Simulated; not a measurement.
**SrTe, response to strain**

Consider SrTe in the rock salt structure (space group Fm-3m, No. 225; a = 6.719 Å). Axes: x, y, z lie along the cube axes.

Strains are applied to the cell and any free atomic positions relax; under biaxial strain the out-of-plane vector relaxes too.

Level of theory: plane-wave PAW DFT at the PBE level (unnamed code 420 eV), no spin-orbit coupling.

| biaxial strain, plane normal [001], relaxed out of plane (%) | band gap (eV) |
|---|---|
| -3 | 1.63 |
| -2.5 | 1.66 |
| -2 | ? |
| -1.5 | 1.71 |
| -1 | 1.74 |
| -0.5 | 1.76 |
| 0 | 1.78 |

**Question.** Fit E_g = E₀ + Dε (ε in %) to the rows shown and predict the withheld row.

**Answer.** Least squares on the printed values gives E₀ = 1.78 eV, D = 50.4 meV per % of strain (largest residual 0.01 eV); this predicts 1.68 eV, and the run gives 1.69 eV, in agreement.

With Te present, leaving out spin-orbit coupling can change the band edges. Whether these cells are dynamically stable was not tested.
